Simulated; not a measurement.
MoTe2: response to strain

The parent structure is MoTe₂ (space group P6_3/mmc, No. 194; layered, stacked along the Cartesian z axis).

```
MoTe2
1.0
    3.49664     0.00000     0.00000
   -1.74832     3.02818     0.00000
    0.00000     0.00000    13.69594
Te Mo
4 2
Direct
  0.66667   0.33333   0.38268
  0.33333   0.66667   0.88268
  0.33333   0.66667   0.61732
  0.66667   0.33333   0.11732
  0.66667   0.33333   0.75000
  0.33333   0.66667   0.25000
```

Cartesian axes are those of the cell as printed.

Strains are applied to the cell and any free atomic positions relax; under biaxial strain the out-of-plane vector relaxes too.

Method: DFT with PBE-D3(BJ), PAW potentials and a 420 eV plane-wave cutoff, no spin-orbit coupling.

Candidates:
(a) biaxial strain −2.40 %, plane normal [001], relaxed out of plane
(b) biaxial strain −3.00 %, plane normal [001], relaxed out of plane
(c) biaxial strain −1.80 %, plane normal [001], relaxed out of plane
(d) biaxial strain −1.20 %, plane normal [001], relaxed out of plane
(e) biaxial strain −0.60 %, plane normal [001], relaxed out of plane

Order them by out-of-plane strain, lowest first.

(e) biaxial strain −0.60 %, plane normal [001], relaxed out of plane (+0.28 %), (d) biaxial strain −1.20 %, plane normal [001], relaxed out of plane (+0.55 %), (c) biaxial strain −1.80 %, plane normal [001], relaxed out of plane (+0.84 %), (a) biaxial strain −2.40 %, plane normal [001], relaxed out of plane (+1.12 %), (b) biaxial strain −3.00 %, plane normal [001], relaxed out of plane (+1.41 %)

Stability against distortions was not tested. The program warned that a D3 coordination switch lies within reach, so dispersion energies are less smooth here.
